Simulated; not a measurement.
(GaP)1/(InP)19 zinc blende (001) superlattice on GaP, space group P-4m2.

```
CELL_PARAMETERS angstrom
      3.89389     0.00000     0.00000
      0.00000     3.89389     0.00000
      0.00000     0.00000    63.69055
ATOMIC_POSITIONS crystal
  Ga 0.00000 0.00000 0.00000
  P  0.50000 0.00000 0.02143
  In 0.50000 0.50000 0.04682
  P  0.00000 0.50000 0.07198
  In 0.00000 0.00000 0.09716
  P  0.50000 0.00000 0.12234
  In 0.50000 0.50000 0.14752
  P  0.00000 0.50000 0.17271
  In 0.00000 0.00000 0.19789
  P  0.50000 0.00000 0.22307
  In 0.50000 0.50000 0.24825
  P  0.00000 0.50000 0.27342
  In 0.00000 0.00000 0.29860
  P  0.50000 0.00000 0.32378
  In 0.50000 0.50000 0.34895
  P  0.00000 0.50000 0.37413
  In 0.00000 0.00000 0.39930
  P  0.50000 0.00000 0.42448
  In 0.50000 0.50000 0.44965
  P  0.00000 0.50000 0.47483
  In 0.00000 0.00000 0.50000
  P  0.50000 0.00000 0.52517
  In 0.50000 0.50000 0.55035
  P  0.00000 0.50000 0.57552
  In 0.00000 0.00000 0.60070
  P  0.50000 0.00000 0.62587
  In 0.50000 0.50000 0.65105
  P  0.00000 0.50000 0.67622
  In 0.00000 0.00000 0.70140
  P  0.50000 0.00000 0.72658
  In 0.50000 0.50000 0.75175
  P  0.00000 0.50000 0.77693
  In 0.00000 0.00000 0.80211
  P  0.50000 0.00000 0.82729
  In 0.50000 0.50000 0.85248
  P  0.00000 0.50000 0.87766
  In 0.00000 0.00000 0.90284
  P  0.50000 0.00000 0.92802
  In 0.50000 0.50000 0.95318
  P  0.00000 0.50000 0.97857
```

Calculation: PBE (plane waves to 420 eV, PAW). Scalar-relativistic, without spin–orbit coupling; PBE gaps are too small against experiment. Its k-point mesh 6×6×1, Fermi–Dirac width 0.01 eV.

**Question.** List the levels next to the gap at Γ of this cell's own (folded) zone, from the top of the valence band (the table ends after a fixed count of bands, which can cut a degenerate set).

**Answer.** 
```
band  E − E_v (eV)
----  ------------
v4          -0.079
v3          -0.079
v2           0.000
v1           0.000
c1           0.477
c2           0.822
c3           0.856
c4           1.470
```
